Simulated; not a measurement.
CaFe2As2: ↑↓↑↓ start, q = (1/2, 1/2, 1/2), 10 atoms

The parent structure is CaFe2As2 (space group I4/mmm, No. 139; a = 3.930 Å, c = 10.191 Å; non-magnetic; a cell from a computed database, its experimental status unchecked).

Perturbation: the moments start antiparallel in the pattern ↑↓↑↓ in a 10-atom cell (cell doubled with q = (1/2, 1/2, 1/2) in the reciprocal basis of the base), and the cell is relaxed again.

Method: PBEsol, PAW, 420 eV (no spin-orbit coupling). Γ-centred 16×16×16 mesh, Fermi–Dirac width 0.05 eV.

The volume per atom is still 15.74 Å³ and the c/a ratio remains 2.593. The space group (of the atoms, moments ignored) is still I4/mmm (No. 139) and the shortest interatomic distance stays 2.279 Å. The energy stays essentially unchanged (to 0.01 eV only: unlike meshes or grids) and the band gap remains zero.

Final structure:

```yaml
crystal:
  lattice:
    - [-1.96487, 1.96487, 5.09584]
    - [1.96487, -1.96487, 5.09584]
    - [1.96487, 1.96487, -5.09584]
  atoms:
    - { symbol: Ca, position: [0.00000, 0.00000, 0.00000] }
    - { symbol: Fe, position: [0.25000, 0.75000, 0.50000] }
    - { symbol: Fe, position: [0.75000, 0.25000, 0.50000] }
    - { symbol: As, position: [0.36325, 0.36325, 0.00000] }
    - { symbol: As, position: [0.63675, 0.63675, 0.00000] }
```

Stability against distortions was not tested. Starting moments died away, wholly or in part, for ↑↓↑↓ start, q = (1/2, 1/2, 1/2), 10 atoms and the base; another magnetic solution may exist. The base started in Fmmm and relaxed to I4/mmm at this level. The final runs are not spin-polarised.
